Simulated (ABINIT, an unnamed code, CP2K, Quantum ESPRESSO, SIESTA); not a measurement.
**One structure in several programs: YN (Fm-3m, 2 atoms in the cell)**

Self-consistent single point.

```
CELL_PARAMETERS angstrom
      0.00000     2.49170     2.49170
      2.49170     0.00000     2.49170
      2.49170     2.49170     0.00000
ATOMIC_POSITIONS crystal
  Y  0.00000 0.00000 0.00000
  N  0.50000 0.50000 0.50000
```

All programs got the same cell, k-point mesh and kind of occupations (in the unnamed code's words: kpoints.mp_grid.grid = 6 6 6; scf.occupations.method = gaussian; scf.occupations.width = 0.272 eV); potentials, basis and cutoffs are each program's usual ones.

| code | model | pressure (GPa) | k-points | cutoff |
|---|---|---|---|---|
| unnamed code | PBE, default PAW files | -6.99 | 16 | default |
| ABINIT | PBE, norm-conserving pseudopotentials (PseudoDojo nc-sr-05 PBE standard) | -6.74 | 16 | 42 Ha |
| SIESTA | GGA PBE, numerical atomic orbitals DZP, PseudoDojo PBE standard norm-conserving potentials (rewritten from UPF to PSML) | -5.48 | 132 | grid 350 Ry |
| CP2K | PBE, GPW, DZVP-MOLOPT-SR-GTH basis, GTH-PBE potentials (GTH_POTENTIALS) | -6.43 | 112 | grid 500 Ry |
| Quantum ESPRESSO | PBE, PseudoDojo standard norm-conserving (PBE) pseudopotentials | -6.73 | 16 | 85 Ry |

The spread over the programs that give each value: pressure within 1.51 GPa.

The starting cell comes from a database of computed structures (which also holds hypothetical and non-ambient phases and stackings), without a prior relaxation at this level. Its lattice was rescaled by a random factor within 2.5 % of one. On the unnamed code's run: In the base run, with a pressure of about -7 GPa the cell is away from its equilibrium volume at this level.

**Question.** Why do the programs differ, and what cannot be compared?

**Answer.** Differences of this kind can come from the potentials, where these differ, and from what each basis and cutoff leave unconverged. The zero of total energies and Fermi levels follows the potentials and each program's conventions, so they are not compared here. SIESTA and CP2K use small atom-centred bases, whose incompleteness enters pressures, forces and empty levels differently from a plane-wave cutoff. The unnamed code's pressure is given at a fixed set of plane waves, as the other plane-wave codes print theirs; with its correction for the finite basis it is -6.71 GPa (the shift of 0.28 GPa shows how far the cutoff is from converged). The programs reduce the same mesh by symmetry to different extents, which changes the work and not the result. In the pressure, SIESTA (by 1.25) lies more than 1 GPa from the median of the plane-wave programs.

Left out of this page: GPAW, Elk and FLEUR (not drawn, or without a comparable value).

The unnamed code is a program for electronic structure.

Keys are those of the unnamed code.
